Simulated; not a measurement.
Start of a relaxation of zinc blende InP, (001) cell, strained to GaSb (held in plane at the lattice of GaSb):

```yaml
crystal:
  lattice:
    - [4.39963, 0.00000, 0.00000]
    - [0.00000, 4.39963, 0.00000]
    - [0.00000, 0.00000, 5.76044]
  atoms:
    - { symbol: In, position: [0.00000, 0.00000, 0.00000] }
    - { symbol: P, position: [0.50000, 0.00000, 0.25000] }
    - { symbol: In, position: [0.50000, 0.50000, 0.50000] }
    - { symbol: P, position: [0.00000, 0.50000, 0.75000] }
```

Computed with PBE (plane waves to 420 eV, PAW). Spin–orbit coupling is left out. Its k-point mesh 7×7×6, Fermi–Dirac width 0.01 eV.

Held fixed: cell quantities a, b, angles; free forces relaxed under 0.01 eV/Å.

Q: What does it relax into, and how much energy is released?

A: The energy falls by 0.005 eV, and the end has space group I-4m2, which the start had and the run cannot lower.

```yaml
crystal:
  lattice:
    - [4.39963, 0.00000, 0.00000]
    - [0.00000, 4.39963, 0.00000]
    - [0.00000, 0.00000, 5.67311]
  atoms:
    - { symbol: In, position: [0.00000, 0.00000, 0.00000] }
    - { symbol: P, position: [0.50000, 0.00000, 0.25000] }
    - { symbol: In, position: [0.50000, 0.50000, 0.50000] }
    - { symbol: P, position: [0.00000, 0.50000, 0.75000] }
```
